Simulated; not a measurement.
Start from LiF in the rock salt structure (space group Fm-3m, No. 225; a = 4.068 Å). Axes: x, y, z lie along the cube axes.

(Cell as relaxed with PBE.)

Levels (PAW): PBE (420 eV, without spin-orbit coupling); r2SCAN (500 eV, spin-orbit coupling left out).

Each level relaxes its own structure.

```
base                     PBE    r2SCAN
-------------------  -------  --------
volume per atom      8.41 Å³   7.94 Å³
lattice parameter a  4.068 Å   3.990 Å
band gap             8.83 eV  10.33 eV
```

Modification: tensile biaxial strain of 0.58 % in the plane normal to [110], as in epitaxy on a mismatched substrate; the out-of-plane cell vector and the atoms relax.

| quantity | PBE | r2SCAN |
|---|---|---|
| band gap | 8.73 eV | … |
| pressure (mean of the normal stresses, compression positive) | -0.58 GPa | … |
| out-of-plane strain | -0.26 % | … |

Task: Predict the r2SCAN column.

Result: 
- band gap, r2SCAN: 10.22 eV
- pressure (mean of the normal stresses, compression positive), r2SCAN: -0.68 GPa
- out-of-plane strain, r2SCAN: -0.26 %

PBE's band gap lies 1.49 eV below r2SCAN's; PBE's pressure lies 0.10 GPa above r2SCAN's; the two agree on the out-of-plane strain. Neither level is exact; r2SCAN is the comparison here, not a measurement.

A biaxial case was relaxed in a doubled cell and then solved in the primitive one. Stability against distortions was not tested.
